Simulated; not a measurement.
Formation energy of the bound charge states of Se_Si in silicon (start: the Si site; 216-site cell, 2×2×2 shifted sampling) against the Fermi level, host crystal and elements as references (Δμ(Si) = 0.00 eV, Δμ(Se) = 0.00 eV; Se taken from its element, since no compound that bounds it was computed at this level; only phases computed here count, gases as isolated molecules at 0 K). Level of theory: PBE, PAW (plane waves to 420 eV).

Set-up: 216-site cell; 2×2×2 shifted k-points; host gap 0.61 eV; charged states image-corrected; energies good to tenths of an eV.

Left out: charge −1 (carrier in host band states).

```tsv
E_F − E_VBM (eV)	q = +2	q = +1	q = 0
0.00	0.74	0.86	1.27
0.08	0.89	0.93	1.27
0.15	1.05	1.01	1.27
0.23	1.20	1.09	1.27
0.31	1.35	1.16	1.27
0.38	1.50	1.24	1.27
0.46	1.66	1.31	1.27
0.53	1.81	1.39	1.27
0.61	1.96	1.47	1.27
```

Crossings of the lowest lines: (+2/+1) at 0.11 eV; (+1/0) at 0.41 eV.
